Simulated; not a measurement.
Structures of equal composition on the (115) surface of silicon: 2 pairs of surface atoms bonded, Ge on one of 6 surface atoms, no caps; 2 pairs of surface atoms bonded, Ge on one of 6 atoms of the third shell, no caps; 2 pairs of surface atoms bonded, Ge on one of 6 atoms under the surface, no caps. The slabs share one bottom face, and each structure is named by its start. These are constructed structures in small cells; real faces may alloy, dewet or reconstruct in larger ones, and not all known structures of the face are among them. Slabs of 48 Si and Ge atoms, one of them Ge, in a 2x1 cell 30.5 Å high (so energies per 1x1 cell are half of those per Ge atom), Fermi-Dirac smearing of 0.025 eV. Bottom of the slabs: built like the top, H on every dangling bond, free. Relaxed from the named starts with such symmetry as they have, on meshes of like density; energies extrapolated to zero smearing; spin only where a row says so; no spin-orbit coupling, no U. Where a second, spin-polarised start was run, the lower counts.

Computed with PBE (plane waves to 420 eV, PAW).

### Question
Order them by energy per 1x1 cell (lowest first) at the level PBE.

### Answer
2 pairs of surface atoms bonded, Ge on one of 6 surface atoms, no caps (0.000 eV, gap 0.44 eV on the mesh), 2 pairs of surface atoms bonded, Ge on one of 6 atoms under the surface, no caps (0.143 eV, gap 0.51 eV on the mesh), 2 pairs of surface atoms bonded, Ge on one of 6 atoms of the third shell, no caps (0.187 eV, gap 0.45 eV on the mesh)
